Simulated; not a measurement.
Starting geometry of a relaxation of a model of amorphous Si24O49Cu2, as a machine-learned potential (CHGNet) left it. It is a model cell: composition and starting density were chosen by hand, and all elements were melted together.

```
Cu2O49Si24
1.0
   10.39544     0.00000     0.00000
    0.00000    10.39544     0.00000
    0.00000     0.00000    10.39544
Si O Cu
24 49 2
Direct
  0.76646   0.23628   0.97696
  0.84315   0.17696   0.77689
  0.03017   0.68185   0.66560
  0.29452   0.18821   0.07656
  0.93664   0.95228   0.69034
  0.53001   0.48225   0.59080
  0.48359   0.19197   0.57766
  0.46294   0.05584   0.29864
  0.33508   0.30303   0.81641
  0.29754   0.71239   0.00245
  0.62920   0.60358   0.33452
  0.26043   0.57676   0.49686
  0.51779   0.54468   0.86927
  0.95259   0.36621   0.10939
  0.39328   0.76170   0.28884
  0.91002   0.63500   0.40476
  0.75027   0.01003   0.33798
  0.05577   0.38383   0.38693
  0.92057   0.15463   0.50408
  0.11263   0.49511   0.88101
  0.14326   0.94154   0.08263
  0.67949   0.45769   0.09276
  0.64931   0.94211   0.60993
  0.98854   0.85106   0.22651
  0.19025   0.45665   0.42321
  0.42331   0.67545   0.90325
  0.77466   0.65204   0.33015
  0.88089   0.22621   0.08547
  0.78087   0.92254   0.69817
  0.43977   0.41132   0.86826
  0.96305   0.07319   0.79009
  0.16774   0.65479   0.59525
  0.83163   0.47105   0.12433
  0.03832   0.25345   0.47251
  0.91699   0.68353   0.55455
  0.70578   0.93140   0.46391
  0.31342   0.68324   0.39646
  0.13279   0.92048   0.24381
  0.60638   0.55315   0.47733
  0.58031   0.08380   0.63586
  0.04122   0.35243   0.23532
  0.97486   0.01175   0.54697
  0.61703   0.04510   0.26215
  0.54476   0.72461   0.29238
  0.00309   0.86316   0.06553
  0.36609   0.23015   0.67894
  0.39940   0.11472   0.16937
  0.73159   0.11542   0.88281
  0.01890   0.57158   0.77842
  0.16564   0.09430   0.06279
  0.64609   0.31121   0.04491
  0.93869   0.48245   0.41814
  0.03583   0.41698   0.98969
  0.83051   0.20779   0.62387
  0.54121   0.83366   0.62188
  0.34049   0.19125   0.92452
  0.28239   0.33269   0.13061
  0.59746   0.48399   0.22816
  0.19303   0.60691   0.95923
  0.37692   0.51395   0.58103
  0.58262   0.54860   0.72592
  0.24862   0.86169   0.99198
  0.34511   0.70167   0.15036
  0.56048   0.33023   0.57042
  0.82579   0.14264   0.37935
  0.39354   0.91496   0.31641
  0.20251   0.38929   0.80479
  0.02382   0.82715   0.72622
  0.43959   0.14237   0.43188
  0.62760   0.55489   0.98090
  0.00395   0.71495   0.30598
  0.85397   0.92218   0.26048
  0.83838   0.31582   0.85440
  0.42459   0.40771   0.19462
  0.46771   0.78694   0.76683
```

Computed with PBE, scalar-relativistic without spin-orbit coupling (plane waves to 420 eV, PAW). Sampling: the zone centre alone; Fermi-Dirac width 0.02 eV; no spin polarisation. The cell may change its volume and shape.

Cut-offs for bonds: Si-Si 2.60 Å, Si-O 1.92 Å, Si-Cu 2.67 Å, O-O 1.58 Å, O-Cu 2.38 Å, Cu-Cu 2.90 Å. Two cations that share two anions don't count as bonded, nor two that share one unless they lie closer than Si-Si 2.38 Å, Si-Cu 2.60 Å, Cu-Cu 2.82 Å.

Q: What does the relaxation do?

A: The energy falls by 7 meV/atom in 16 steps, and the largest force component goes from 0.70 to 0.014 eV/Å. The calculation finished and met its thresholds. The volume changes by +1.1 %, to 1135.7 Å³ (the energy change holds a step of up to some meV/atom where a fresh plane-wave basis is taken at the new cell). Stress components of up to 0.0 GPa stay. Mean coordination at one set of cut-offs (metal atoms count anions alone where O, N, F or Cl are present): Si 4.00 to 4.00, O 2.04 to 2.04, Cu 2.00 to 2.00.

Q: How do the atoms move (Å, apart from the cell's own change and a common shift)?

A: 
| atom | dx | dy | dz |
|---|---|---|---|
| O55 | 0.22 | -0.06 | 0.15 |
| O38 | -0.21 | 0.10 | 0.08 |
| O72 | -0.17 | -0.08 | -0.14 |
| Cu75 | 0.19 | 0.00 | 0.13 |
| O34 | -0.09 | -0.02 | -0.21 |
| O31 | 0.09 | 0.15 | -0.13 |
| O48 | 0.15 | 0.00 | -0.15 |
| O29 | 0.16 | 0.09 | -0.10 |
| O62 | -0.04 | 0.01 | 0.19 |
| O44 | -0.08 | -0.10 | 0.15 |
| O28 | 0.11 | 0.07 | -0.14 |
| O35 | 0.13 | 0.12 | -0.06 |
| O70 | -0.11 | 0.00 | 0.15 |
| O71 | -0.14 | 0.01 | -0.12 |
| O61 | -0.08 | -0.08 | 0.14 |
| O53 | -0.04 | 0.16 | -0.07 |
| O41 | 0.05 | 0.12 | -0.12 |
| Si11 | 0.00 | -0.04 | 0.16 |
| O43 | -0.11 | -0.12 | 0.01 |
| O30 | -0.12 | 0.02 | 0.11 |
| Si5 | 0.10 | 0.07 | -0.11 |
| O54 | 0.06 | 0.10 | -0.12 |
| O58 | 0.10 | -0.08 | 0.10 |
| O27 | -0.08 | 0.02 | 0.14 |
| O68 | 0.11 | 0.10 | -0.02 |
| Cu74 | 0.15 | -0.02 | 0.04 |
| Si2 | 0.04 | 0.07 | -0.13 |
| O57 | 0.07 | 0.02 | 0.13 |
| Si17 | -0.11 | -0.10 | -0.03 |
| Si14 | 0.02 | 0.11 | -0.10 |
| O50 | -0.03 | 0.07 | 0.13 |
| O65 | -0.10 | -0.07 | -0.07 |
| Si24 | -0.12 | 0.03 | -0.07 |
| Si21 | -0.07 | 0.06 | 0.11 |
| O39 | 0.00 | -0.04 | 0.13 |
| O63 | -0.02 | -0.13 | 0.04 |
| Si13 | -0.08 | 0.00 | 0.11 |
| Si19 | -0.02 | 0.00 | -0.13 |
| Si15 | -0.04 | -0.11 | 0.06 |
| O46 | 0.07 | -0.08 | 0.07 |
| O49 | 0.06 | 0.04 | -0.10 |
| O42 | 0.01 | 0.00 | -0.13 |
| Si1 | 0.07 | 0.03 | -0.10 |
| O56 | -0.11 | -0.03 | 0.04 |
| Si3 | 0.09 | 0.06 | -0.04 |
| O47 | -0.05 | -0.11 | 0.01 |
| O40 | 0.11 | 0.00 | -0.03 |
| O73 | -0.05 | 0.08 | -0.06 |
| Si23 | 0.10 | -0.04 | 0.00 |
| O36 | -0.02 | -0.10 | -0.04 |
| Si8 | -0.06 | -0.08 | 0.02 |
| O66 | -0.08 | -0.07 | 0.00 |
| O51 | 0.09 | -0.04 | -0.04 |
| O26 | -0.03 | 0.07 | 0.07 |
| O67 | -0.05 | -0.08 | -0.02 |
| O25 | -0.04 | -0.07 | 0.05 |
| O37 | -0.03 | -0.09 | 0.01 |
| O59 | 0.04 | 0.02 | -0.08 |
| Si9 | -0.04 | -0.04 | 0.06 |
| O52 | 0.02 | 0.04 | -0.07 |
| Si18 | -0.01 | 0.02 | -0.08 |
| Si16 | -0.01 | 0.06 | -0.06 |
| O69 | -0.02 | -0.06 | 0.04 |
| O45 | -0.02 | 0.05 | -0.05 |
| Si7 | 0.02 | -0.05 | 0.05 |
| O32 | 0.06 | 0.04 | 0.02 |
| Si6 | -0.03 | -0.01 | 0.07 |
| O33 | -0.01 | 0.07 | -0.03 |
| O64 | -0.04 | -0.03 | 0.05 |
| Si20 | 0.00 | 0.02 | -0.07 |
| Si4 | 0.00 | 0.00 | 0.07 |
| Si22 | 0.01 | -0.01 | 0.05 |
| Si10 | -0.01 | 0.01 | 0.05 |
| Si12 | 0.01 | -0.04 | 0.02 |
| O60 | 0.02 | -0.01 | 0.00 |
